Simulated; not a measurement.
Fermi-surface figures of metals: Cd (P6_3/mmc) under several functionals (unnamed code without spin-orbit coupling). The axis ratio is soft, and neither relaxed cell is converged in it: on the mesh used here, both keep stresses of up to about 1 GPa that would shorten c and lengthen a. The PBE cell:

Cd is taken in the hexagonal space group P6₃/mmc (No. 194), the hcp (Mg type) structure, Pearson symbol hP2. Lattice parameters: a = b = 2.998 Å, c = 5.932 Å, α = β = 90.00°, γ = 120.00°. Cd on 2c sees 6 Cd at 2.998 Å and 6 Cd at 3.434 Å. (Neighbours: up to the widest gap in distance over summed covalent radii, below 1.35, at either atom.)

| Functional | cell relaxed with | volume (Å³/atom) | density of states at the Fermi level per atom | Drude plasma energy | root-mean-square Fermi velocity |
|---|---|---|---|---|---|
| PBE | PBE | 23.09 | 0.24 states/eV | 7.8 eV | 14.8 ×10⁵ m/s |
| PBEsol | PBEsol | 21.24 | 0.23 states/eV | 8.1 eV | 15.3 ×10⁵ m/s |
| r2SCAN | PBEsol | 21.24 | 0.21 states/eV | 8.1 eV | 15.8 ×10⁵ m/s |

For the density of states at the Fermi level per atom, PBE gives 0.24 states/eV and r2SCAN 0.21 states/eV: PBE lies 14 % above, no more than the two runs' mesh errors together.

Metals at this level; values at 300 K, both spins, means over directions. As a rough test of the mesh, the Fermi surface's area from every second k point differs by up to 9 %. Spin-orbit coupling is left out.
